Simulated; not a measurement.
Defect migration in beta Si3N4: interstitial Cu, charge state +1. The step: a direct jump of one Cu atom; the atom moves 1.46 Å along (0.00, 0.00, -0.50) of the unit cell; the moving atom starts with neighbours N at 2.23, N at 2.26, N at 2.28, 2 N at 2.85, 3 N at 2.87, N at 2.87; 2 Si at 2.73, Si at 2.74 Å and ends with N at 2.22, N at 2.26, N at 2.27, 2 N at 2.85, 2 N at 2.87, 2 N at 2.87; 2 Si at 2.73, Si at 2.74 Å. DFT values are from the program (plane-wave PAW, 420 eV unless said) in a cell of 84 host sites, spin-restricted, static, with no finite-size correction. The charge state is imposed; whether it is stable for some Fermi level was not computed. Sites that were not tried may lie lower. For the PBE band: the saddle point's order was not checked, and it lies on a symmetry element of the cell, where a band can be held.

```json
[
 {"Level": "CHGNet universal potential (has no charge state), its own band", "Forward barrier (eV)": "0.04", "Cost of the band or of the saddle's single point": "-"},
 {"Level": "PBE, the Γ point alone, band relaxed", "Forward barrier (eV)": "0.14", "Cost of the band or of the saddle's single point": "about 9 core-minutes (a rough figure)"},
 {"Level": "PBE, a 2×2×2 k-point mesh shifted by half a step along c, same geometries", "Forward barrier (eV)": "0.13", "Cost of the band or of the saddle's single point": "very roughly 3.0 core-minutes"},
 {"Level": "r2SCAN at 500 eV, the Γ point alone, same geometries", "Forward barrier (eV)": "[?]", "Cost of the band or of the saddle's single point": "around 80 core-seconds (rough)"}
]
```

Problem. What belongs in the gaps?

Solution. 
- r2SCAN at 500 eV, the Γ point alone, same geometries, Forward barrier (eV): 0.12

The program is an electronic-structure code.
